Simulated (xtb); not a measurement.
xtb 6.7.1, GFN2-xTB: Ta(O)(Cl)(NMe2)2 (C[N](C)[Ta](=[O])([Cl])[N](C)C), 21 atoms. The geometry is a generated start, not checked to be a minimum at this level.

```json
{
  "run_flags": "--grad",
  "method": "GFN2-xTB",
  "--acc": "1 (default)",
  "--etemp (K)": "300 (default)",
  "basis_functions": "60",
  "valence_electrons": "56"
}
```

```xyz
21

Ta     1.1603     0.5167     0.2109
O      2.3481     0.4688    -1.0237
Cl     1.7934     1.4752     2.1418
N     -0.3709     1.5216    -0.5426
C     -0.4946     1.9727    -1.9159
C     -1.5569     1.8719     0.2132
H     -1.3621     1.5074    -2.4018
H     -0.6204     3.0619    -1.9611
H      0.4094     1.6915    -2.4549
H     -1.7412     2.9535     0.1610
H     -2.4468     1.3621    -0.1816
H     -1.4372     1.6018     1.2644
N      0.7220    -1.3827     0.5950
C     -0.3635    -1.8137     1.4513
C      1.3561    -2.5297    -0.0285
H     -1.1310    -2.3519     0.8761
H      0.0060    -2.4924     2.2321
H     -0.8326    -0.9577     1.9416
H      1.7837    -3.1985     0.7283
H      0.6292    -3.1025    -0.6194
H      2.1491    -2.1759    -0.6861
```

Charge 0 and multiplicity 1 are set for this test and not shown to be the ground state.

One run each on 1 thread. Values of broydamp tried: 0.02, 0.05, 0.1, 0.2, 0.4 (default), 0.6, 0.8, 1.

### Question
Predict the course of the SCC iterations along this series.

### Answer
Fewest SCC iterations, within one of each other: 0.4 (default) with 17, 0.6 with 18. The count rises to 28 at 0.02. All converge to one solution.

```csv
broydamp,SCC iterations,end
0.02,28,same solution
0.05,24,same solution
0.1,22,same solution
0.2,19,same solution
0.4 (default),17,same solution
0.6,18,same solution
0.8,20,same solution
1,20,same solution
```
